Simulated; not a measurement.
**KI: response to strain**

Base system: KI in the rock salt structure (space group Fm-3m, No. 225; a = 7.182 Å). Axes: x, y, z lie along the cube axes.

Strains are applied to the cell and any free atomic positions relax; under biaxial strain the out-of-plane vector relaxes too.

The values are results of PBE (PAW, scalar-relativistic without spin-orbit coupling), not measurements.

Candidates:
(a) biaxial strain +2.00 %, plane normal [001], relaxed out of plane
(b) biaxial strain −1.50 %, plane normal [001], relaxed out of plane
(c) biaxial strain +1.00 %, plane normal [001], relaxed out of plane

Before the change:

The band gap is 3.86 eV.

Problem. Order them by band gap, lowest first.

Solution. (a) biaxial strain +2.00 %, plane normal [001], relaxed out of plane (3.78 eV), (c) biaxial strain +1.00 %, plane normal [001], relaxed out of plane (3.82 eV), (b) biaxial strain −1.50 %, plane normal [001], relaxed out of plane (3.91 eV)

Spin-orbit coupling, missing from the scalar runs, can matter with I. No phonon test of stability was made.
